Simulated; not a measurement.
BeTe (F-43m): electron mass 0.378 mₑ, hole mass 0.399 mₑ, dielectric constants ε∞ = 6.88 and ε₀ = 8.18, effective LO phonon energy 62 meV (band masses from r2SCAN with spin-orbit coupling, rigid bands in cell and atoms relaxed with r2SCAN; dielectric constants and zone-centre modes from r2SCAN on its own relaxed cell).

**Question.** Estimate a shallow donor's binding energy, its radius and the Mott density in the hydrogenic model.

**Answer.** E_d = 13.606 eV × m/ε₀² = 76.9 meV and a = 0.0529 nm × ε₀/m = 1.15 nm; n^(1/3) a = 0.26 gives 1.2e19 cm⁻³. The binding energy exceeds the phonon energy, so the ions follow the electron only in part: screening is weaker than ε₀ says, and the donor binds more deeply than this estimate. Central-cell corrections depend on the donor and come on top.

**Question.** Bracket the exciton binding energy.

**Answer.** The reduced mass is 0.194 mₑ, which gives 39.5 meV with ε₀ and 55.8 meV with ε∞. Both lie under the phonon energy but are comparable to it, so the ions follow only in part, and a value between the two is expected in this model.

BeTe's gap is indirect, with conduction-band valleys at X, so the exciton here is the indirect one, not that of the direct gap at Γ. Isotropic masses (harmonic means over directions) and a parabolic band stand in for several anisotropic valleys; the masses carry the functional's gap error.
